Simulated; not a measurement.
The structure below was relaxed with r2SCAN, scalar-relativistic without spin-orbit coupling and without spin polarisation, so a magnetic state was not tried.

Space group P6₃/mmc (No. 194); a = b = 4.125 Å, c = 4.683 Å, α = β = 90.00°, γ = 120.00°

```csv
atom,site,symmetry,x,y,z
Na,2d,-6m2,0.6667,0.3333,0.2500
N,2c,-6m2,0.3333,0.6667,0.2500
```

**Question.** Write out a cell with all atoms.

**Answer.** 
```cif
data_N2Na2
_chemical_formula_sum 'Na2 N2'
_space_group_name_H-M_alt 'P 1'
_space_group_IT_number 1
_cell_length_a 4.12493
_cell_length_b 4.12493
_cell_length_c 4.68303
_cell_angle_alpha 90.000
_cell_angle_beta 90.000
_cell_angle_gamma 120.000
loop_
_space_group_symop_operation_xyz
  'x, y, z'
loop_
_atom_site_label
_atom_site_type_symbol
_atom_site_fract_x
_atom_site_fract_y
_atom_site_fract_z
_atom_site_occupancy
Na1 Na 0.66667 0.33333 0.25000 1
Na2 Na 0.33333 0.66667 0.75000 1
N1 N 0.66667 0.33333 0.75000 1
N2 N 0.33333 0.66667 0.25000 1
```
This is the conventional cell.

This NaN is a hypothetical phase, made by putting Na in place of Al in wurtzite AlN (P6₃mc). It relaxed to the higher symmetry P6₃/mmc and was not tested for stability.
